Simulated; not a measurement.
Base system: BaTiO3 (space group P4mm, No. 99).

```
CELL_PARAMETERS angstrom
      3.95540     0.00000     0.00000
      0.00000     3.95540     0.00000
      0.00000     0.00000     4.04425
ATOMIC_POSITIONS crystal
  Ti 0.50000 0.50000 0.44700
  Ba 0.00000 0.00000 0.93176
  O  0.50000 0.50000 0.90197
  O  0.50000 0.00000 0.41263
  O  0.00000 0.50000 0.41263
```

Cartesian axes are those of the cell as printed.

All numbers come from PBEsol (PAW, no spin-orbit coupling).

Base values:

The pressure is 0.00 GPa. The band gap comes out as 1.85 eV.

It is then changed as follows: tensor shear ε_yz = −2.49 % (engineering shear γ = -0.0498); the atoms relax in the strained cell.

**Question.** Estimate the effect on the pressure and band gap.

**Answer.** The pressure (mean of the normal stresses, compression positive) goes from zero to 1.01 GPa; the band gap grows by 0.166 eV, from 1.85 eV to 2.01 eV.

Gaps are Kohn–Sham eigenvalue differences; semilocal functionals usually give less than the measured gap. No phonon test of stability was made. The final runs are not spin-polarised.
